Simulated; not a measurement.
The starting structures come from a database of crystals and need not be the phases stable at ambient conditions.

**Evanescent states of Na₂SnF₆ (P4_2/mnm, not sure to be the ambient phase, 18 atoms a cell, 14.1 Å³ an atom) along the normal of (100)**

The numbers are results of r2SCAN (plane waves, PAW), not measurements.

No gap correction and no spin-orbit coupling.

Energies count from the valence-band top; κ is the least over a 6×4 mesh across the current.

| E (eV) | κ (1/Å) | where |
|---|---|---|
| 0.14 | 0.367 | Γ |
| 0.42 | 0.429 | Γ |
| 0.70 | 0.470 | Γ |
| 0.98 | 0.501 | Γ |
| 1.26 | 0.524 | Γ |
| 1.54 | ___ | Γ |
| 1.82 | ___ | Γ |
| 2.10 | ___ | Γ |
| 2.38 | ___ | Γ |
| 2.66 | ___ | Γ |
| 2.94 | ___ | Γ |
| 3.22 | ___ | Γ |
| 3.50 | ___ | Γ |
| 3.78 | ___ | Γ |
| 4.06 | ___ | Γ |
| 4.34 | ___ | Γ |
| 4.62 | ___ | Γ |
| 4.90 | 0.423 | Γ |
| 5.18 | 0.382 | Γ |
| 5.46 | 0.330 | Γ |
| 5.74 | 0.260 | Γ |
| 6.02 | 0.145 | Γ |

Question: What belongs in the gaps?

Answer: 
- 1.54, κ (1/Å): 0.540
- 1.82, κ (1/Å): 0.552
- 2.10, κ (1/Å): 0.559
- 2.38, κ (1/Å): 0.561
- 2.66, κ (1/Å): 0.561
- 2.94, κ (1/Å): 0.556
- 3.22, κ (1/Å): 0.549
- 3.50, κ (1/Å): 0.538
- 3.78, κ (1/Å): 0.523
- 4.06, κ (1/Å): 0.505
- 4.34, κ (1/Å): 0.483
- 4.62, κ (1/Å): 0.456
